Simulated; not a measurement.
Here is the system:

```yaml
crystal:
  lattice:
    - [4.47387, 0.00000, 0.00000]
    - [-2.23693, 3.87448, 0.00000]
    - [0.00000, 0.00000, 2.58508]
  atoms:
    - { symbol: B, position: [0.00000, 0.00000, 0.50000] }
    - { symbol: N, position: [0.00000, 0.00000, 0.00000] }
```

No spin polarisation.

Calculations: PBE (PAW; 420 eV plane waves; no spin-orbit coupling). Γ-centred 8×8×12 mesh, Fermi–Dirac width 0.05 eV.

Q: What pressure does the calculation give?

A: 3.88 GPa.

Q: What is the computed gap character?

A: Indirect, A → L.

The crystal is a hypothetical one of straight B–N chains (P6/mmm), computed at the fixed cell above. Its stability was not tested.
